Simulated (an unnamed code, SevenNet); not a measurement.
**Fluorite HfO2 (high-temperature phase): properties by level of theory**

```csv
level (code),lattice constant a (Å),elastic constant C11 (GPa),elastic constant C44 (GPa),Voigt–Reuss–Hill shear modulus (GPa)
SevenNet-l3i5,5.076,542,(withheld),111
PBE (unnamed code),(withheld),547,64.9,110
PBEsol+SOC (unnamed code),(withheld),(withheld),69.7,116
```

Question: What belongs in the gaps?

Answer: 
- SevenNet-l3i5, elastic constant C44 (GPa): 68.2
- PBE (unnamed code), lattice constant a (Å): 5.097
- PBEsol+SOC (unnamed code), lattice constant a (Å): 5.042
- PBEsol+SOC (unnamed code), elastic constant C11 (GPa): 578

Caveats: symmetry holds this phase in the static calculation, where it need not be a minimum (PBE, PBEsol+SOC). The unnamed code's density-functional and Hartree–Fock values are scalar-relativistic unless marked +SOC, with PAW data made under PBE.

Static lattice: no zero-point or thermal effects.
